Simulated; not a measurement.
Start from P in the black-P type structure (space group Cmce, No. 64; a = 3.302 Å, b = 10.691 Å, c = 4.467 Å; layered, stacked along the Cartesian y axis).

Calculations: r2SCAN+rVV10, scalar-relativistic without spin-orbit coupling, earlier PAW set.

One change was made to it. Results:

| quantity | base | after |
|---|---|---|
| volume per atom | 19.71 Å³ | 23.47 Å³ |
| band gap | zero | zero |

Q: What was done to the base?
(A) P → Cl
(B) P → C
(C) P → In

A: A, P → Cl. For comparison, the volume per atom in the other runs: P → C gives 8.81 Å³; P → In gives 26.12 Å³.

Whether these cells are dynamically stable was not tested. As relaxed here, Cl and In are hypothetical phases, not in the database extracts checked. Cl (to Fmmm), C (to Fmmm) and In (to Fmmm) changed shape or symmetry markedly on relaxing and may have left the parent's structure type. The Cl cell is non-molecular, each atom having four equal neighbours at 2.60 Å; real solid chlorine consists of Cl2 molecules and is an insulator, so this volume and zero gap are not those of real chlorine. Gaps under 0.05 eV, about the width of the smearing, are given as zero. C relaxed to flat, graphite-like sheets, stacked differently from those of ordinary graphite. A zero or small gap of P can be the functional's error rather than a property of the material.
